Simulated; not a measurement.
The parent structure is Ge (space group P6_3/mmc, No. 194; a = 4.061 Å, c = 6.691 Å; a cell from a computed database, its experimental status unchecked). Axes: x lies along a and z along c of the hexagonal cell.

(Cell as relaxed with PBE.)

Levels (PAW, earlier PAW set): PBE (420 eV, without spin-orbit coupling); r2SCAN (500 eV, scalar-relativistic without spin-orbit coupling).

Each level relaxes its own structure.

```tsv
base	PBE	r2SCAN
volume per atom	23.89 Å³	22.80 Å³
lattice parameter a	4.061 Å	3.995 Å
band gap	zero	0.10 eV
```

Now apply this change: the symmetric strain tensor [0.0073 0.0044 -0.0153; 0.0044 0.0147 -0.0243; -0.0153 -0.0243 -0.0071]; the atoms relax in the strained cell.

```csv
quantity,PBE,r2SCAN
energy relative to the base (free energy F),+12 meV/atom,(withheld)
largest internal atomic displacement,0.016 Å,(withheld)
shortest interatomic distance,2.493 Å,(withheld)
"pressure (mean of the normal stresses, compression positive)",-0.8 GPa,(withheld)
band gap,zero,(withheld)
```

Given the PBE results, estimate those of r2SCAN.


- energy relative to the base (free energy F), r2SCAN: +14 meV/atom
- largest internal atomic displacement, r2SCAN: 0.015 Å
- shortest interatomic distance, r2SCAN: 2.455 Å
- pressure (mean of the normal stresses, compression positive), r2SCAN: -0.9 GPa
- band gap, r2SCAN: zero

PBE's energy relative to the base lies 2.1 meV/atom below r2SCAN's; PBE's shortest interatomic distance lies 0.0387 Å above r2SCAN's (1.6 %); the two agree on the band gap. Neither level is exact; r2SCAN is the comparison here, not a measurement.

The mesh was chosen for an insulator and is coarse for the gapless case. Stability against distortions was not tested. This is not the structure that Ge has at room temperature and ambient pressure. The zero or small gap of Ge can change with the level of theory.
